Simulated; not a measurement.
A 33-atom cell of B interstitial in fcc Pd, charge 0, off equilibrium (a step of a relaxation). The numbers are results of PBE, PAW (plane waves to 420 eV), not measurements. 6×6×6 shifted k-points, no spin polarisation. The relaxation began from host sites. No random moves were made, so the site's symmetry is held. Other starts of this defect can end lower.

```
33
Lattice="7.887 0.000 0.000 0.000 7.887 0.000 0.000 0.000 7.887" Properties=species:S:1:pos:R:3 pbc="T T T"
Pd     0.000     0.000     0.000
Pd     0.000     1.972     1.972
Pd     1.972     0.000     1.972
Pd     1.972     1.972     0.000
Pd     0.000     0.000     3.944
Pd     0.000     1.972     5.915
Pd     1.972     0.000     5.915
Pd     1.972     1.972     3.944
Pd     0.000     3.944     0.000
Pd     0.000     5.915     1.972
Pd     1.972     3.944     1.972
Pd     1.972     5.915     0.000
Pd     0.000     3.944     3.944
Pd     0.000     5.915     5.915
Pd     1.972     3.944     5.915
Pd     1.972     5.915     3.944
Pd     3.944     0.000     0.000
Pd     3.944     1.972     1.972
Pd     5.915     0.000     1.972
Pd     5.915     1.972     0.000
Pd     3.944     0.000     3.944
Pd     3.944     1.972     5.915
Pd     5.915     0.000     5.915
Pd     5.915     1.972     3.944
Pd     3.944     3.944     0.000
Pd     3.944     5.915     1.972
Pd     5.915     3.944     1.972
Pd     5.915     5.915     0.000
Pd     3.944     3.944     3.944
Pd     3.944     5.915     5.915
Pd     5.915     3.944     5.915
Pd     5.915     5.915     3.944
B      0.986     0.986     2.958
```

Problem. Which atoms (counted from 1) feel the largest forces, and how much energy is released by the end of this relaxation?

Solution. 
| atom | Fx | Fy | Fz | size (eV/Å) |
|---|---|---|---|---|
| Pd2 | -4.15 | 4.15 | -4.15 | 7.18 |
| Pd3 | 4.15 | -4.15 | -4.15 | 7.18 |
| Pd8 | 4.15 | 4.15 | 4.15 | 7.18 |
| Pd5 | -4.15 | -4.15 | 4.15 | 7.18 |
Relaxation lowers the energy by 2.62 eV.
